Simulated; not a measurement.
Most stable of the computed structures of the (100) surface of germanium against the chemical potentials. Δμ(H) counts from half an H2 molecule at 0 K. Candidates: unpaired: 0 pairs of surface atoms bonded, no caps (2 Ge–Ge bonds formed; like top atoms buckled by 1.0 Å); unpaired: 0 pairs of surface atoms bonded, H on every dangling bond (surface Ge atoms level); 2 pairs of surface atoms bonded, H on every dangling bond; 2 pairs of surface atoms bonded, H on all but both atoms of one pair (paired Ge at depth 0.0 Å); 2 pairs of surface atoms bonded, no caps [spin start, no net moment] (both pairs tilted the same way; the real bare face alternates the tilt at low temperature, which lies lower and would widen the range of the bare face); 2 pairs of surface atoms bonded, H on 3 of 4 dangling bonds, none on a paired Ge at depth 0.0 Å [spin, 1.0 μB a cell]. Reservoirs: Ge: germanium. These are constructed structures in small cells; real faces may alloy, dewet or reconstruct in larger ones, and not all known structures of the face are among them. Slabs of about 15 Å with all that they carry, Fermi-Dirac smearing of 0.025 eV. Bottom of the slabs: surface atoms bonded in pairs in every slab, H on every dangling bond, free. Relaxed from the named starts with such symmetry as they have, on meshes of like density; energies extrapolated to zero smearing; no spin-orbit coupling, no U. Spin-polarised runs, if any, are marked in brackets, and their order is one that fits the cell; the others ran without spin.

Computed with PBE (plane waves to 420 eV, PAW).

```tsv
Δμ(H) (eV)	lowest structure
-2.0	2 pairs of surface atoms bonded, no caps
-1.5	2 pairs of surface atoms bonded, no caps
-1.0	(withheld)
-0.5	2 pairs of surface atoms bonded, H on all but both atoms of one pair (paired Ge at depth 0.0 Å)
0.0	2 pairs of surface atoms bonded, H on every dangling bond
```

**Question.** One entry is withheld; supply it.

**Answer.** 
- -1.0, lowest structure: 2 pairs of surface atoms bonded, no caps
